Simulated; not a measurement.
Consider a (0001) superlattice of 6 layers of ZnO and 2 of CdO (both in the wurtzite type), in-plane lattice that of ZnO; the cell holds Zn6O8Cd2 (CdO held in this type, which need not be the stable form).

Levels used, each named beside its values: PBE (plane waves to 420 eV, PAW); HSE06 (plane waves to 420 eV, PAW). Geometries and values that name no level are of the first. No spin–orbit coupling; PBE gaps are too small against experiment. Its k-point mesh 12×12×2, Fermi–Dirac width 0.01 eV. HSE06 ran on meshes of its own (6×6×1); its edges and gaps are taken over the mesh and over extra points off it, mostly where PBE has its edges.

### Question
Predict its period and gap.

### Answer
- period: 22.42 Å
- in-plane lattice vector: 3.279 Å
- strain of bulk CdO held on this lattice, in plane and along the normal: -10.64 %, then +11.66 %
- PBE gap of the superlattice over the mesh and listed points off it: under 0.05 eV
- HSE06 gap of the superlattice over the mesh and listed points off it: 0.92 eV
